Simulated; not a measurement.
The slab is Si(100) surface of dimers buckled in the p(2x2) pattern, one row of 4 dimers, 5 layers, bottom layer H-capped and fixed; cell 7.7 x 15.3 Å; about 6 Å thick over the host's atoms, 24 atoms held; the lower dihydride is canted and the layers over it are shifted sideways by a few tenths of an Å, alike in all states. These are PBE-D3(BJ) (plane waves to 420 eV, PAW) values and carry that method's errors. k mesh 2 x 1 x 1. The slab states were run without spin polarisation. A thicker slab, a larger cell or a denser mesh can move such energies by a tenth of an eV or more. All energies are electronic energies at 0 K, without vibrations. Each state was relaxed from one prepared geometry.

One GeCl4 a cell is brought to Si(100) with buckled dimers. Relaxed result near the molecule:

```csv
atom,x (Å),y (Å),z (Å)
Si(30),3.815,8.314,7.210
Ge(a0),4.245,8.263,11.256
Cl(a1),5.715,8.233,9.666
Cl(a2),3.097,10.055,11.112
Cl(a3),5.294,8.212,13.116
Cl(a4),3.004,6.538,11.074
```

### Question
What is the adsorption energy against the free GeCl4 and the slab before, and how much of it is dispersion?

### Answer
-0.50 eV (negative: bound); the D3 term gives -0.48 eV of it. Its closest contacts to the rest of the cell: Cl(a1)...Si(30) 3.11 Å, Cl(a4)...Si(28) 3.90 Å, Cl(a1)...Si(28) 3.90 Å.
